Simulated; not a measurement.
Run on InAgSe₂ (P1, 8 atoms in the cell): relaxation of the atoms.

Computed with PBE (plane waves, PAW).

The change in words: atoms moved at random; scf.convergence.dr2_threshold: default (1e-07 eV) → 0.001 eV; relax: default → atoms; relax.f_tol: default → 0.03 eV/Å. Reference geometry:
```yaml
crystal:
  lattice:
    - [-3.03595, 3.03595, 5.90059]
    - [3.03595, -3.03595, 5.90059]
    - [3.03595, 3.03595, -5.90059]
  atoms:
    - { symbol: In, position: [0.25000, 0.75000, 0.50000] }
    - { symbol: In, position: [0.50000, 0.50000, 0.00000] }
    - { symbol: Ag, position: [0.00000, 0.00000, 0.00000] }
    - { symbol: Ag, position: [0.75000, 0.25000, 0.50000] }
    - { symbol: Se, position: [0.61885, 0.62500, 0.49385] }
    - { symbol: Se, position: [0.37500, 0.86885, 0.99385] }
    - { symbol: Se, position: [0.13115, 0.12500, 0.50615] }
    - { symbol: Se, position: [0.87500, 0.38115, 0.00615] }
```

Reference input (self-consistent single point, DFT, PBE, plane waves, default PAW files): basis.ecutwfc = 420 eV; kpoints.mp_grid.grid = 5 5 5; hamiltonian.xc = pbe; hamiltonian.pseudopotentials = {kind: paw} (the program's default PAW files); scf.occupations.method = cold; scf.occupations.width = 0.05 eV. This run's input differs from it in these lines:

Input:
```diff
@@ -6,10 +6,10 @@
   atoms:
-    - { symbol: In, position: [0.25000000, 0.75000000, 0.50000000] }
-    - { symbol: In, position: [0.50000000, 0.50000000, 0.00000000] }
-    - { symbol: Ag, position: [0.00000000, 0.00000000, 0.00000000] }
-    - { symbol: Ag, position: [0.75000000, 0.25000000, 0.50000000] }
-    - { symbol: Se, position: [0.61885000, 0.62500000, 0.49385000] }
-    - { symbol: Se, position: [0.37500000, 0.86885000, 0.99385000] }
-    - { symbol: Se, position: [0.13115000, 0.12500000, 0.50615000] }
-    - { symbol: Se, position: [0.87500000, 0.38115000, 0.00615000] }
+    - { symbol: In, position: [0.25023400, 0.75279500, 0.50146000] }
+    - { symbol: In, position: [0.50212600, 0.50319900, 0.00092700] }
+    - { symbol: Ag, position: [-0.00195500, 0.00190600, -0.00272300] }
+    - { symbol: Ag, position: [0.74704900, 0.25042400, 0.49977300] }
+    - { symbol: Se, position: [0.62196700, 0.61692100, 0.49505500] }
+    - { symbol: Se, position: [0.37474000, 0.86690800, 0.99164400] }
+    - { symbol: Se, position: [0.13594600, 0.12805600, 0.51137700] }
+    - { symbol: Se, position: [0.86989300, 0.37979100, 0.00248800] }
 basis:
@@ -23,2 +23,5 @@
   occupations: { method: cold, width: 0.05 }
+  convergence: { dr2_threshold: 1.0e-03 eV }
+relax:
+  f_tol: 0.03
 output:
```

Output (repeated stretches shortened):

```
   [... SCF lines of the steps left out ...]
relax step   1: F+E_penalty+E_count = -48256.32243849 eV  Δ(F+E_penalty+E_count) = +0.000e0 eV  max|allowed force component| = 4.352e-1 eV/Å  Δτ_max = 0.0000 Å  (3 SCF iters, accepted)
relax step   2: F+E_penalty+E_count = -48256.35851004 eV  Δ(F+E_penalty+E_count) = -3.607e-2 eV  max|allowed force component| = 1.627e-1 eV/Å  Δτ_max = 0.0794 Å  (4 SCF iters, accepted)
relax step   3: F+E_penalty+E_count = -48256.36724654 eV  Δ(F+E_penalty+E_count) = -8.736e-3 eV  max|allowed force component| = 3.374e-3 eV/Å  Δτ_max = 0.0282 Å  (3 SCF iters, accepted)
Stability not checked (fill_not_monotonic)
Free energy (F): -48256.367247 eV
Internal energy: -48256.367139 eV  (E = F + TS)
E sigma→0 (E₀):  -48256.367211 eV
Entropy (-TS):   -0.000108 eV (-0.013 meV/atom)
Fermi energy:    7.886159 eV
--- Forces (eV/Å), atoms counted from 1 ---
  atom   1  In    -0.00029912    -0.00262796    -0.00097726
  atom   2  In     0.00030729    -0.00076587     0.00255116
  atom   3  Ag     0.00057771    -0.00058542    -0.00085106
  atom   4  Ag    -0.00075156     0.00030917     0.00085597
  atom   5  Se     0.00140187     0.00111140    -0.00158671
  atom   6  Se    -0.00134957     0.00104797     0.00236931
   [... lines left out ...]
    - { symbol: Se, position: [0.6241898484641507, 0.6247399948799129, 0.4989400364998662] }
    - { symbol: Se, position: [0.3746576925821358, 0.8738551286802303, 0.9988947193479173] }
    - { symbol: Se, position: [0.12608247465481015, 0.12486462840765648, 0.500909158819469] }
    - { symbol: Se, position: [0.8751983391591955, 0.37652662365986744, 0.0013140619125784347] }
```

The run converged. 

Summary of the result:
* **Free energy E − TS (on the zero of these files)**: -48256.3672 eV
* **Fermi level (on the code's own zero)**: 7.89 eV
* **Pressure**: 3.28 GPa
* **Largest force (vector length)**: 0.005 eV/Å
* **Relaxation steps**: 3

The starting cell comes from a database of computed structures (which also holds hypothetical and non-ambient phases and stackings), without a prior relaxation at this level. Its lattice was rescaled by a random factor within 2.5 % of one. For this run, on top of that: atoms moved at random. The program's pressure includes its estimate of the finite-basis (Pulay) stress. The run gives no clean gap (levels at the Fermi energy touch, overlap or are partly filled at this smearing), which alone does not show that the compound is a metal.

Cost on one core of a shared machine: roughly 3 min.
